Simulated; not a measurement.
The parent structure is Si in the diamond structure (space group Fd-3m, No. 227).

```yaml
crystal:
  lattice:
    - [0.00000, 2.72216, 2.72216]
    - [2.72216, 0.00000, 2.72216]
    - [2.72216, 2.72216, 0.00000]
  atoms:
    - { symbol: Si, position: [0.50000, 0.50000, 0.50000] }
    - { symbol: Si, position: [0.75000, 0.75000, 0.75000] }
```

Calculations: r2SCAN (PAW; 500 eV plane waves; no SOC).

One change was made to it. Results:

The width of the top valence band stays essentially unchanged (4.00 eV before, 4.01 eV after); the band gap is nearly the same (0.78 eV before, 0.77 eV after); the smallest direct gap is still 2.74 eV.

Problem. What was done to the base?
A. pressure 7.5 GPa
B. pressure 5 GPa
C. pressure −2 GPa
D. pressure 0.3 GPa

Solution. D, pressure 0.3 GPa. For comparison, the band gap in the other runs: pressure −2 GPa gives 0.81 eV; pressure 7.5 GPa gives 0.65 eV; pressure 5 GPa gives 0.69 eV.

Load acts through the strain it causes; cell and atoms are relaxed under it. Whether these cells are dynamically stable was not tested. Silicon turns to the denser β-tin phase under pressure, but only above the pressures used here; that phase was not computed.
